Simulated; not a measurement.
## The (11-20) surface of wurtzite ZnS (a metastable polymorph) in its 1x1 cell (cut with top plane 2 S + 2 Zn, bottom plane 2 S + 2 Zn), outermost plane spacing 1.92 Å in the ideal cut

Method: HSE06, at the PBE geometry (plane waves to 420 eV, PAW).

Set-up: 28 atoms, S14Zn14, 11.5 Å thick at the start; mesh 3x3x1; 0.025 eV smearing; dipole correction on; single point; on the structure that PBE left under its start's symmetry; no spin, no spin-orbit, no U.

| Item | Result |
|---|---|
| surface energy (mean of both faces) | 0.42 J/m² |
| ionisation potential (bulk valence edge below the top vacuum level) | 6.76 eV |
| electron affinity (the ionisation potential less the bulk band gap) | 3.46 eV |
| cost | about 60 core-minutes (a rough figure) |
